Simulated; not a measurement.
Start from Ge in the diamond structure (space group Fd-3m, No. 227; a = 5.676 Å).

Level of theory: PBEsol, without spin-orbit coupling.

Before the change:

| Quantity | Value |
|---|---|
| Gap character | absent |
| Shortest interatomic distance | 2.458 Å |

Modification: a hydrostatic pressure of 4.2 GPa.

What happens to the gap character?

The gap character becomes indirect, Γ → L (base: absent).

Predict the new shortest interatomic distance.

The shortest interatomic distance falls by 0.045 Å, from 2.458 Å to 2.413 Å.

Load acts through the strain it causes; cell and atoms are relaxed under it. Stability against distortions was not tested. Tetrahedral semiconductors of this kind turn to denser phases somewhere between about 1 and 50 GPa; those were not computed, so compressed cells here can lie past the real transition.
